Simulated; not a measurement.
A user runs the unnamed code on CsCl (Pm-3m, 2 atoms in the cell) and asks whether the run is sound. The aim is a self-consistent single point with DFT, PBE, plane waves, PAW files.

The input file:

Unnamed-code input:
```yaml
# CsCl
crystal:
  lattice:
    - [4.18265100, 0.00000000, 0.00000000]
    - [0.00000000, 4.18265100, 0.00000000]
    - [0.00000000, 0.00000000, 4.18265100]
  atoms:
    - { symbol: Cs, position: [0.00000000, 0.00000000, 0.00000000] }
    - { symbol: Cl, position: [0.50000000, 0.50000000, 0.50000000] }
basis:
  ecutwfc: 65.0
kpoints:
  mp_grid: { grid: [6, 6, 6] }
hamiltonian:
  xc: pbe
  pseudopotentials: { paw: { folder: ./paw }, kind: paw }
scf:
  occupations: { method: fixed }
output:
  forces: true
  eigenvalues: true
  stress: true
```

Output (repeated stretches shortened):

```
WARN basis.ecutwfc = 65 eV is below the records' recommended cutoff, and the density's cutoff is lower with it unless basis.ecutrho_ratio is high enough to …
WARN dft: RAYON_NUM_THREADS=1 ignored (pool sized by the plan → 1); use --threads N
Pseudopotentials: kind: paw
Pseudopotential: Cs, paw, valence charge 9
Pseudopotential: Cl, paw, valence charge 7
Crystal: 2 atoms, lattice volume = 73.174 Å³
Basis set: ecut = 65 eV, 81 PW (Γ), exchange–correlation on 24×24×24 points (8 copies of the dense FFT grid, shifted against one another)
Bands: 12, of which v1, the nominal top of the filled ones, is band 8 counted from 1 (7 counted from 0)
Symmetry: 48 space group operations
Space group: Pm-3m (ITA 221), of the structure as read, at distance tolerance 4.2e-5 Å
k-points: 20 of 216
Initial density: superposition of atomic densities (chi_scale 0.1, normalization cell, long waves kept (reshape's long-wave potential 0.00 eV rms))
Initial wavefunctions: pseudopotential atomic-orbital guess
Eigensolver: davidson
Functional: x = pbe(κ = 0.804, μ = 0.2195149727645171), c = pbe(β = 0.06672455060314922)
SCF iter   1: F=—  HF=-6734.825015 eV  |F-HF|=—  |Δ(HF+E_count)|=         —  Δρ=1.29e-1  dr2=1.60e1  ethr=3.10e-3  ⟨swp⟩=3.5  Hψ=1080  notcnv=0  defer=15
all-band conjugate gradients solve this SCF's bands
preconditioner: auto → none
SCF iter   2: F=—  HF=-6728.581187 eV  |F-HF|=—  |Δ(HF+E_count)|=    6.24e0  Δρ=4.48e-2  dr2=8.88e-1  ethr=3.10e-3  ⟨swp⟩=3.0  Hψ=677  notcnv=0  defer=9
   [... lines left out ...]
SCF iter   6: F=—  HF=-6728.408343 eV  |F-HF|=—  |Δ(HF+E_count)|=   9.88e-2  Δρ=6.80e-5  dr2=4.40e-6  ethr=9.66e-8  ⟨swp⟩=2.0  Hψ=444  notcnv=0  defer=36
SCF iter   7: F=—  HF=-6728.408341 eV  |F-HF|=—  |Δ(HF+E_count)|=   1.55e-6  Δρ=1.50e-5  dr2=2.02e-7  ethr=2.75e-8  ⟨swp⟩=2.0  Hψ=304  notcnv=0  defer=36
SCF iter   8: F=-6728.408341 eV  HF=-6728.408341 eV  |F-HF|=1.89e-8  |Δ(HF+E_count)|=   9.18e-9  Δρ=5.91e-6  dr2=3.20e-8  ethr=6.25e-10  ⟨swp⟩=5.6  Hψ=1079  notcnv=0
SCF 1 converged in 8 iterations: F = -6728.408341 eV  dr2 = 3.20e-8
Free energy (F): -6728.408341 eV
Internal energy: -6728.408341 eV  (E = F + TS)
E sigma→0 (E₀):  -6728.408341 eV
Fermi energy:    3.238018 eV
--- Forces (eV/Å), atoms counted from 1 ---
  atom   1  Cs    -0.00000000     0.00000000     0.00000000
  atom   2  Cl     0.00000000    -0.00000000    -0.00000000
--- Stress (GPa, compression-positive) ---
       -1.290481       0.000000       0.000000
        0.000000      -1.290481       0.000000
        0.000000       0.000000      -1.290481
  P = ⅓ Tr σ = -1.2905 GPa (-12.905 kbar)
  The stress holds the Pulay correction. Without it, at fixed plane waves, as pw.x and ABINIT print it: P = -92.6790 GPa
```

### Question
Is anything amiss in this input, and did it matter?

### Answer
The run is not sound. The fault is a basis or grid far too coarse for these potentials. The error of an incomplete plane-wave basis or grid does not cancel at such settings. To fix it, restore the cutoff that the potentials need and check convergence. The run converged in 8 iterations without an error; against the sound input the free energy rises by 12.9 eV/atom, the pressure goes from 0.25 to -1.29 GPa and the gap on the mesh goes from 5.079 to 5.415 eV. At a fixed set of plane waves, without the program's Pulay estimate, the pressure is -92.68 GPa against 0.25 GPa.

The sound input it was made from differs as follows (other fixes are possible):
```diff
-  ecutwfc: 65.0
+  ecutwfc: 30.9 Ry
```

With that input, the run converged in 7 iterations: free energy E − TS (on the zero of these files) -6754.2757 eV; top of the valence band (on the code's own zero) 2.67 eV; gap on the k-point mesh 5.08 eV; pressure 0.25 GPa (DFT, PBE, plane waves, PAW files).

On the sound input: the starting cell comes from a database of computed structures (which also holds hypothetical and non-ambient phases and stackings), without a prior relaxation at this level. Its lattice was rescaled by a random factor within 2.5 % of one. The unnamed code's pressure includes its estimate of the finite-basis (Pulay) stress.
